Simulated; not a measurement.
Base system: PbTiO₃ (space group P4mm, No. 99; a = 3.838 Å, c = 4.784 Å).

(Cell as relaxed with PBE.)

Levels (PAW, earlier PAW set): PBE (420 eV, no SOC); PBEsol (420 eV, no spin-orbit coupling).

Each level relaxes its own structure.

```csv
quantity,PBE,PBEsol
volume per atom,14.10 Å³,…
lattice parameter a,3.838 Å,…
lattice parameter c,4.784 Å,…
band gap,1.98 eV,…
gap character,"indirect, X → Z",…
```

### Question
Given the PBE results, estimate those of PBEsol.

### Answer

- volume per atom, PBEsol: 12.71 Å³
- lattice parameter a, PBEsol: 3.859 Å
- lattice parameter c, PBEsol: 4.269 Å
- band gap, PBEsol: 1.71 eV
- gap character, PBEsol: indirect, X → Z

PBE's volume per atom lies 1.384 Å³ above PBEsol's (10.9 %); PBE's lattice parameter a lies 0.0205 Å below PBEsol's (0.5 %); PBE's lattice parameter c lies 0.515 Å above PBEsol's (12.1 %); PBE's band gap lies 0.27 eV above PBEsol's; the two agree on the gap character. The two levels end in clearly different cell shapes (a soft spacing or a collapse), which may drive these differences. Neither level is exact; PBEsol is the comparison here, not a measurement.

With Pb present, leaving out spin-orbit coupling can change the band edges. Whether these cells are dynamically stable was not tested. All final runs are without spin polarisation.
